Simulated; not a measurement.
Input:

```
CELL_PARAMETERS angstrom
      0.03119     2.73618     2.73618
      2.73618     0.03119     2.73618
      2.76737     2.76737     0.00000
ATOMIC_POSITIONS crystal
  Mg 0.00000 0.00000 0.00000
  Se 0.50000 0.50000 0.50000
```

No spin polarisation.

Method: plane-wave PAW DFT at the r2SCAN level (unnamed code 500 eV), scalar-relativistic without spin-orbit coupling. Settings: 10×10×10 k-points, 0.05 eV Fermi–Dirac smearing.

Question: Predict the valence-band top at Γ and space group.

Answer: 
* **Valence-band top at Γ (three highest levels, from the VBM)**: 0.00, -0.12, -0.22 eV
* **Space group**: Immm (No. 71)

The levels and masses belong to the bands next to the band gap. The cells carry an imposed strain or load. Stability against distortions was not tested. The cell was made from MgSe in the rock salt structure (space group Fm-3m, No. 225) by this change: tensor shear ε_xy = +1.14 %.
